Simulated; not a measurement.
A geometry from early in the relaxation of the (21-30) surface of MgB2 in its 1x1 cell (cut with top plane Mg, bottom plane Mg), outermost plane spacing 0.34 Å in the ideal cut (one of several cuts of this face), with 1 Mg a cell over the bulk's ratio.

```yaml
crystal:
  lattice:
    - [3.52094, 0.00000, 0.00000]
    - [0.00000, 8.13941, 0.00000]
    - [0.00000, 0.00000, 26.50000]
  atoms:
    - { symbol: Mg, position: [0.00000, 0.64286, 0.31000] }
    - { symbol: B, position: [0.50000, 0.85714, 0.32267] }
    - { symbol: B, position: [0.50000, 0.07143, 0.33533] }
    - { symbol: Mg, position: [0.00000, 0.28571, 0.34800] }
    - { symbol: B, position: [0.50000, 0.50000, 0.36067] }
    - { symbol: B, position: [0.50000, 0.71429, 0.37333] }
    - { symbol: Mg, position: [0.00000, 0.92857, 0.38600] }
    - { symbol: B, position: [0.50000, 0.14286, 0.39867] }
    - { symbol: B, position: [0.50000, 0.35714, 0.41133] }
    - { symbol: Mg, position: [0.00000, 0.57143, 0.42400] }
    - { symbol: B, position: [0.50000, 0.78571, 0.43667] }
    - { symbol: B, position: [0.50000, 0.00000, 0.44933] }
    - { symbol: Mg, position: [0.00000, 0.21429, 0.46200] }
    - { symbol: B, position: [0.50000, 0.42857, 0.47467] }
    - { symbol: B, position: [0.50000, 0.64286, 0.48733] }
    - { symbol: Mg, position: [0.00000, 0.85714, 0.50000] }
    - { symbol: B, position: [0.50000, 0.07143, 0.51267] }
    - { symbol: B, position: [0.50000, 0.28571, 0.52533] }
    - { symbol: Mg, position: [0.00000, 0.50000, 0.53800] }
    - { symbol: B, position: [0.50000, 0.71429, 0.55067] }
    - { symbol: B, position: [0.50000, 0.92857, 0.56333] }
    - { symbol: Mg, position: [0.00000, 0.14286, 0.57600] }
    - { symbol: B, position: [0.50000, 0.35714, 0.58867] }
    - { symbol: B, position: [0.50000, 0.57143, 0.60133] }
    - { symbol: Mg, position: [0.00000, 0.78571, 0.61400] }
    - { symbol: B, position: [0.50000, 0.00000, 0.62667] }
    - { symbol: B, position: [0.50000, 0.21429, 0.63933] }
    - { symbol: Mg, position: [0.00000, 0.42857, 0.65200] }
    - { symbol: B, position: [0.50000, 0.64286, 0.66467] }
    - { symbol: B, position: [0.50000, 0.85714, 0.67733] }
    - { symbol: Mg, position: [0.00000, 0.07143, 0.69000] }
```

Slab: 31 atoms, B20Mg11, 10.1 Å thick at the start (thin: gaps and levels are the slab's own); k 11x5x1, smearing 0.1 eV, dipole-corrected; one frame; held to the start's symmetry, so lower structures may exist; no spin, no spin-orbit, no U.

### Question
Which of the free atoms feel forces over three tenths of the largest with PBE, and what are they?

### Answer


| atom | Fx (eV/Å) | Fy | Fz |
|---|---|---|---|
| B3 | 0.00 | -2.80 | 0.86 |
| B29 | 0.00 | 2.80 | -0.86 |
| B2 | 0.00 | 2.06 | 1.14 |
| B30 | 0.00 | -2.06 | -1.14 |
| B8 | 0.00 | 0.75 | -0.75 |
| B24 | 0.00 | -0.75 | 0.75 |
| B5 | 0.00 | 0.17 | 1.03 |
| B27 | 0.00 | -0.17 | -1.03 |
| B6 | 0.00 | -0.28 | -0.97 |
| B26 | 0.00 | 0.28 | 0.97 |
